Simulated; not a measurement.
Formation enthalpy of A15 Cr3Si: levels of theory against measurement

Reference value: -0.282 ± 0.01 eV/atom (measured, 298 K, copied from a table, unchecked, no zero-point or thermal correction; as tabulated in Wang et al. (2021), doi:10.1038/s41598-021-94550-5).

```json
[
 {"level (code)": "PBE", "value (eV/atom)": "-0.339", "difference (eV/atom)": "-0.057"},
 {"level (code)": "revPBE", "value (eV/atom)": "-0.316", "difference (eV/atom)": "-0.034"},
 {"level (code)": "PBE-D3(BJ)", "value (eV/atom)": "-0.408", "difference (eV/atom)": "-0.126"},
 {"level (code)": "PBE-D4", "value (eV/atom)": "-0.411", "difference (eV/atom)": "-0.129"},
 {"level (code)": "r²SCAN", "value (eV/atom)": "-0.155", "difference (eV/atom)": "+0.127"},
 {"level (code)": "r²SCAN-D4", "value (eV/atom)": "-0.191", "difference (eV/atom)": "+0.091"},
 {"level (code)": "r²SCAN+rVV10", "value (eV/atom)": "-0.180", "difference (eV/atom)": "+0.102"},
 {"level (code)": "HSE06", "value (eV/atom)": "0.439", "difference (eV/atom)": "+0.721"},
 {"level (code)": "PBE0", "value (eV/atom)": "0.449", "difference (eV/atom)": "+0.731"}
]
```

Once the reference is moved by up to 0.100 eV/atom (a margin picked here for doubts on the reference and the settings, and for temperature and zero-point motion) and values within 0.010 eV/atom count as equal, the nearest can be revPBE (-0.034 eV/atom), PBE (-0.057 eV/atom), r²SCAN-D4 (+0.091 eV/atom), r²SCAN+rVV10 (+0.102 eV/atom), PBE-D3(BJ) (-0.126 eV/atom) or PBE-D4 (-0.129 eV/atom). Farthest off of all levels: PBE0 (+0.731 eV/atom) and HSE06 (+0.721 eV/atom), which count as equal.

The reference isn't brought to a static lattice, while the calculations are for one, so the differences are not the levels' errors alone.  Cr3Si was run without spin polarisation, and the reference Cr as an antiferromagnet. A magnetic state of Cr3Si can thus have been missed, above all under HSE06 and PBE0, whose positive values may rest on this. HSE06, PBE0: an element that serves as reference has a cell well above its measured volume. r²SCAN's cell of Cr is too large as well. Each level is taken at its own relaxed cell. Cutoffs and k meshes differ between the levels. The program's density-functional and Hartree–Fock values are scalar-relativistic unless marked +SOC, with PAW data made under PBE.

Differences are worked out from the printed values.

The program is a first-principles code.
